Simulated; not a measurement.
Rock-salt CsCl (model structure) was calculated with HSE06 (plane waves, PAW).

Run with plane-wave cutoff 500 eV, 6×6×6 k mesh, gaussian smearing 0.02 eV, scalar-relativistic PAW data made under PBE.

Cell (relaxed at this level):

```cif
data_Cl4Cs4
_chemical_formula_sum 'Cs4 Cl4'
_space_group_name_H-M_alt 'Fm-3m'
_space_group_IT_number 225
_space_group_name_Hall '-F 4 2 3'
_cell_length_a 7.04011
_cell_length_b 7.04011
_cell_length_c 7.04011
_cell_angle_alpha 90.000
_cell_angle_beta 90.000
_cell_angle_gamma 90.000
loop_
_atom_site_label
_atom_site_type_symbol
_atom_site_symmetry_multiplicity
_atom_site_Wyckoff_symbol
_atom_site_fract_x
_atom_site_fract_y
_atom_site_fract_z
_atom_site_occupancy
Cs1 Cs 4 a 0.00000 0.00000 0.00000 1
Cl1 Cl 4 b 0.50000 0.50000 0.50000 1
```
(The calculation used a cell of 2 atoms; values per cell refer to that cell.)

Task: Predict the band gap.

Result: 
band gap: 6.13 eV (on the SCF k mesh)

Note: the relaxation could raise the start's symmetry but not lower it, so the cell can be a saddle point.

Spin–orbit coupling is not included.

The computed numbers hold no vibrational or temperature effects.

A model structure was made by putting elements into a prototype or built by hand; it is no filed structure, need not be a known phase, and can be a saddle point held by its symmetry.
